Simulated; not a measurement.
Given:

End structure of a 2x2 cell of the 1x1 (0001) surface of hcp Co, ferromagnetic, relaxed from a rattled start:

```yaml
crystal:
  lattice:
    - [4.98583, 0.00000, 0.00000]
    - [-2.49292, 4.31786, 0.00000]
    - [0.00000, 0.00000, 25.50000]
  atoms:
    - { symbol: Co, position: [0.33333, 0.16667, 0.38286] }
    - { symbol: Co, position: [0.33333, 0.66667, 0.38286] }
    - { symbol: Co, position: [0.83333, 0.16667, 0.38286] }
    - { symbol: Co, position: [0.83333, 0.66667, 0.38286] }
    - { symbol: Co, position: [0.16667, 0.33333, 0.45946] }
    - { symbol: Co, position: [0.16667, 0.83333, 0.45946] }
    - { symbol: Co, position: [0.66667, 0.33333, 0.45946] }
    - { symbol: Co, position: [0.66667, 0.83333, 0.45946] }
    - { symbol: Co, position: [0.33332, 0.16667, 0.54067] }
    - { symbol: Co, position: [0.33340, 0.66674, 0.54067] }
    - { symbol: Co, position: [0.83339, 0.16675, 0.54067] }
    - { symbol: Co, position: [0.83338, 0.66669, 0.54067] }
    - { symbol: Co, position: [0.16674, 0.33347, 0.61728] }
    - { symbol: Co, position: [0.16670, 0.83334, 0.61729] }
    - { symbol: Co, position: [0.66668, 0.33337, 0.61727] }
    - { symbol: Co, position: [0.66688, 0.83351, 0.61726] }
```

Model: 16-atom slab, 6.0 Å thick at the start (thin: gaps and levels are the slab's own), 7x7x1 mesh, Fermi-Dirac 0.1 eV, dipole correction, 8 atoms held, the rest relaxed; spin-polarised, no spin-orbit, no U.

Estimate the work function of the top face that the program with PBE returns for this input.

4.97 eV
